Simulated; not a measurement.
End structure of F on the 1x1 (001) (indexed on the two-atom tetragonal cell) surface of TiAl (cut with top plane Al), one in a 2x2 cell, started at the site 'bridge Al-Al (span 2.8 Å)':

```yaml
crystal:
  lattice:
    - [5.65099, 0.00000, 0.00000]
    - [0.00000, 5.65099, 0.00000]
    - [0.00000, 0.00000, 27.50000]
  atoms:
    - { symbol: Al, position: [0.00000, 0.00000, 0.35580] }
    - { symbol: Al, position: [0.00000, 0.50000, 0.35580] }
    - { symbol: Al, position: [0.50000, 0.00000, 0.35580] }
    - { symbol: Al, position: [0.50000, 0.50000, 0.35580] }
    - { symbol: Ti, position: [0.25000, 0.25000, 0.42511] }
    - { symbol: Ti, position: [0.25000, 0.75000, 0.42511] }
    - { symbol: Ti, position: [0.75000, 0.25000, 0.42511] }
    - { symbol: Ti, position: [0.75000, 0.75000, 0.42511] }
    - { symbol: Al, position: [0.00000, 0.99719, 0.50010] }
    - { symbol: Al, position: [0.00000, 0.50281, 0.50010] }
    - { symbol: Al, position: [0.50000, 0.99735, 0.50017] }
    - { symbol: Al, position: [0.50000, 0.50265, 0.50017] }
    - { symbol: Ti, position: [0.24752, 0.25000, 0.57385] }
    - { symbol: Ti, position: [0.24808, 0.75000, 0.57699] }
    - { symbol: Ti, position: [0.75248, 0.25000, 0.57385] }
    - { symbol: Ti, position: [0.75192, 0.75000, 0.57699] }
    - { symbol: Al, position: [0.00000, 0.00871, 0.64609] }
    - { symbol: Al, position: [0.00000, 0.49129, 0.64609] }
    - { symbol: Al, position: [0.50000, 0.00338, 0.64221] }
    - { symbol: Al, position: [0.50000, 0.49662, 0.64221] }
    - { symbol: F, position: [0.00000, 0.25000, 0.69553] }
```

Slab: 21 atoms, 7.9 Å thick at the start under the adsorbate (thin: gaps and levels are the slab's own); k 5x5x1, smearing 0.1 eV, dipole-corrected; single point; on the structure that PBE left under its start's symmetry; no spin, no spin-orbit, no U, no dispersion correction. At the end it is bonded to 2 Al. In PBE it is, or lies within 0.03 eV of, the lowest of the starts that converged.

A negative adsorption energy means that the adsorbate is more stable on the surface than in its reference.

Question: What is the computed adsorption energy against ½ F2(g) at the same level (unnamed code with r2SCAN, at the PBE geometry)?

Answer: -4.71 eV

Question: Estimate the change of the step from the bottom to the top vacuum level, against the clean slab that r2SCAN, at the PBE geometry returns for this input.

Answer: 0.003 eV

Question: What work function of the top face does r2SCAN, at the PBE geometry give?

Answer: 4.11 eV
